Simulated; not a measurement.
## What uniaxial stress, 8 GPa tension along z does to Cu3N

Start from Cu3N (space group Pm-3m, No. 221; a = 3.765 Å). Axes: x, y, z lie along the cube axes.

Modification: uniaxial stress, 8 GPa tension along z; all other stress components relax to zero.

Computed with Kohn–Sham DFT with the PBEsol functional, run with PAW and 420 eV plane waves, no spin-orbit coupling, earlier PAW set. k-mesh 12×12×12 (Γ-centred); smearing 0.05 eV (Fermi–Dirac).

The space group becomes P4/mmm (No. 123) (base: Pm-3m (No. 221)) and the shortest interatomic distance falls by 0.011 Å to 1.871 Å. The energy grows by 13 meV/atom and the band gap goes from zero to 0.08 eV. The gap character comes out as indirect, A → R and the smallest direct gap shrinks by 0.03 eV, from 0.55 eV to 0.52 eV. The electron mass comes out as 2.3 mₑ along x, 0.14 mₑ along y, 0.15 mₑ along z (at R) and the valley order (the lowest conduction-band minima on the path, energy above the VBM, named in the base's zone) changes from M along ⟨110⟩ 0.02 eV; Γ 1.09 eV to M along [011] 0.08 eV; M along [110] 0.10 eV; Γ 1.01 eV; X along [010] 1.47 eV. The strain response (xx, yy, zz) is (−0.60, −0.60, +3.71) % (rough).

Final structure:

```yaml
crystal:
  lattice:
    - [3.74213, 0.00000, 0.00000]
    - [0.00000, 3.74213, 0.00000]
    - [0.00000, 0.00000, 3.90453]
  atoms:
    - { symbol: N, position: [0.00000, 0.00000, 0.00000] }
    - { symbol: Cu, position: [0.50000, 0.00000, 0.00000] }
    - { symbol: Cu, position: [0.00000, 0.00000, 0.50000] }
    - { symbol: Cu, position: [0.00000, 0.50000, 0.00000] }
```

Without a gap, meshes like the base's 12×12×12 leave anisotropic stresses uncertain by several tenths of a GPa, and small strain energies with them. Masses are band curvatures over ±0.01 Å⁻¹ around the edge. Beyond what the load breaks, stability against distortions was not tested. The final runs are not spin-polarised. Gaps under 0.05 eV, about the width of the smearing, are given as zero. The zero or small gap of Cu3N can change with the level of theory. k-point labels follow each cell's own Brillouin zone.
